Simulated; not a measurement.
## CdTe, alloy series

Consider CdTe in the zinc blende structure (space group F-43m, No. 216).

```
CELL_PARAMETERS angstrom
      0.00000     3.30902     3.30902
      3.30902     0.00000     3.30902
      3.30902     3.30902     0.00000
ATOMIC_POSITIONS crystal
  Te 0.75000 0.75000 0.75000
  Cd 0.00000 0.00000 0.00000
```

The other end (x = 1) is ZnTe in the zinc blende structure (space group F-43m, No. 216): 29.49 Å³/atom, gap 1.08 eV.

Zn replaces a fraction x of Cd; each row is one arrangement (x, atoms in the cell, starting space group or random), fully relaxed.

Calculations: PBE, PAW, 420 eV (no SOC).

Candidates:
(a) x(Zn) = 0.333, 6 atoms, Imm2
(b) x(Zn) = 0.667, 6 atoms, I-4m2
(c) x(Zn) = 0.333, 6 atoms, P3m1

Before the change:

```
Quantity   Result
--------  -------
Band gap  0.59 eV
```

Problem. Order them by band gap, highest first.

Solution. (b) x(Zn) = 0.667, 6 atoms, I-4m2 (0.82 eV), (a) x(Zn) = 0.333, 6 atoms, Imm2 (0.67 eV), (c) x(Zn) = 0.333, 6 atoms, P3m1 (0.58 eV)

These are small ordered cells, not random alloys; other orderings at the same x differ. With Te present, leaving out spin-orbit coupling can change the band edges. No phonon test of stability was made.
